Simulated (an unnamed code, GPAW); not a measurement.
A GPAW input for a self-consistent single point of CoPdO2 (R-3m, 4 atoms in the cell) (DFT PBE, plane waves, GPAW PAW datasets PBE (gpaw-data 1.0.1)):

```python
from ase import Atoms
from ase.units import GPa
from gpaw import GPAW, PW

atoms = Atoms(['Co', 'Pd', 'O', 'O'],
              cell=[[1.402197, 0.809559, 5.835040],
                    [-1.402197, 0.809559, 5.835040],
                    [0.000000, -1.619118, 5.835040]],
              scaled_positions=[[0.500000, 0.500000, 0.500000],
                                [0.000000, 0.000000, 0.000000],
                                [0.887526, 0.887526, 0.887526],
                                [0.112474, 0.112474, 0.112474]],
              pbc=True)

atoms.set_initial_magnetic_moments([3.0, 0.0, 0.0, 0.0])

calc = GPAW(spinpol=True,
            mode=PW(950),
            xc='PBE',
            kpts=(9, 9, 9),
            occupations={'name': 'methfessel-paxton', 'width': 0.136, 'order': 0},
            nbands=-12,
            convergence={'forces': 0.001},
            symmetry={'symmorphic': False, 'tolerance': 0.0005},
            maxiter=100,
            txt='-')

atoms.calc = calc

energy = atoms.get_potential_energy()
print('Energy (eV):', round(energy, 6))
forces = atoms.get_forces()
print('Forces (eV/Ang):')
print(forces.round(5))
stress = atoms.get_stress()
print('Stress (GPa, Voigt):', (stress / GPa).round(4))
```

Task: Give the unnamed-code input for the same structure, mesh, smearing and functional.

Result: One input that does it (others would too):

Unnamed-code input:
```yaml
crystal:
  lattice:
    - [1.402197, 0.809559, 5.835040]
    - [-1.402197, 0.809559, 5.835040]
    - [0.000000, -1.619118, 5.835040]
  atoms:
    - { symbol: Co, position: [0.500000, 0.500000, 0.500000], spin: 3.0 }
    - { symbol: Pd, position: [0.000000, 0.000000, 0.000000] }
    - { symbol: O, position: [0.887526, 0.887526, 0.887526] }
    - { symbol: O, position: [0.112474, 0.112474, 0.112474] }
basis:
  ecutwfc: 30.9 Ry
kpoints:
  mp_grid: { grid: [9, 9, 9] }
hamiltonian:
  xc: pbe
  pseudopotentials: { paw: { folder: ./paw }, kind: paw }
magnetization:
  spin_polarized: true
scf:
  occupations: { method: gaussian, width: 0.01 Ry }
output:
  forces: true
  eigenvalues: true
  stress: true
```

Basis, cutoffs, solver keys and any potentials are the target program's own. This input uses DFT, PBE, plane waves, PAW files. The width in Ry is rounded to four decimals.

The starting cell comes from a database of computed structures (which also holds hypothetical and non-ambient phases and stackings), without a prior relaxation at this level. Its lattice was rescaled by a random factor within 2.5 % of one.
